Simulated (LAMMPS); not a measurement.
Simulation of a melt made from Si (diamond structure), 1728 atoms, at 1350 K and 0 GPa, brought to that temperature within a few picoseconds.

All values are model results, not measurements: classical MD, pair style edip, file Si.edip; code LAMMPS.

**Question.** Give the density, the most common Si-Si-Si angle, the state found, the self-diffusion coefficient of Si (not corrected for cell size; error set to 5 % at least) as this potential yields it.

**Answer.** density: 2.330 ± 0.002 g/cm³; most common Si-Si-Si angle: in the 3° bin centred on 106.5° (mean of all 105°); state found: liquid; self-diffusion coefficient of Si (not corrected for cell size; error set to 5 % at least): (1.62 ± 0.08) × 10^-5 cm²/s.

Caution: this liquid lies under the melting point of about 1580 K that Si.edip gives, so it is undercooled.
